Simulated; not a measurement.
**Sb: element substitutions**

Start from Sb in the A7 type structure (space group R-3m, No. 166; a = 4.3216 Å, c = 11.0390 Å (hexagonal axes)).

Each row replaces one element on all its sites; cell and atoms are relaxed.

The values are results of PBE-D3(BJ) (PAW, no spin-orbit coupling), earlier PAW set, not measurements.

| variant | shortest interatomic distance | space group |
|---|---|---|
| base | 293.2 pm | R-3m (No. 166) |
| Sb → Bi | 309.1 pm | R-3m (No. 166) |
| Sb → Sn | 304.4 pm | Pm-3m (No. 221) |
| Sb → Pt | 259.8 pm | Pm-3m (No. 221) |
| Sb → Al | 281.5 pm | Fm-3m (No. 225) |

No phonon test of stability was made. As relaxed here, Sn and Pt are hypothetical phases, not in the database extracts checked. The final runs are not spin-polarised.
